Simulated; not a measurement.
Functionals compared on O on the 1x1 (110) surface of zinc-blende InP (cut with top plane In + P), one in a 2x1 cell, started at the site 'top P', in the program (plane waves, PAW). The structure was relaxed with PBE; the other rows are single points on it, each with its references at the same level. Cutoff 420 eV (500 eV for r2SCAN). The points keep PBE's geometry, so the relaxation of a polaron and the settling of charge on one site are left out.

Set-up: 21 atoms, 8.9 Å thick at the start under the adsorbate (thin: gaps and levels are the slab's own); mesh 3x4x1; 0.01 eV smearing; dipole correction on; 8 atoms held, the rest relaxed; start symmetry kept, larger cells not searched; spin-polarised, no spin-orbit, no U, no dispersion correction. The starting moment vanished. At the end it is bonded to P. In PBE it is, or lies within 0.03 eV of, the lowest of the starts that converged. These notes are the PBE run's. r2SCAN: The program's check for a lower electronic state was not made. Adsorption energies are against ½ O2(g). A negative adsorption energy means that the adsorbate is more stable on the surface than in its reference.

```tsv
functional	adsorption energy (eV)	magnetic moment of the cell (μB)	rough cost of the single point
PBE	-1.70	0.00	–
RPBE	-1.57	0.00	very roughly 4 core-minutes
r2SCAN	(withheld)	0.00	about 10 core-minutes (a rough figure)
```

Complete the blanks.


- r2SCAN, adsorption energy (eV): -1.66

The program is a first-principles code.
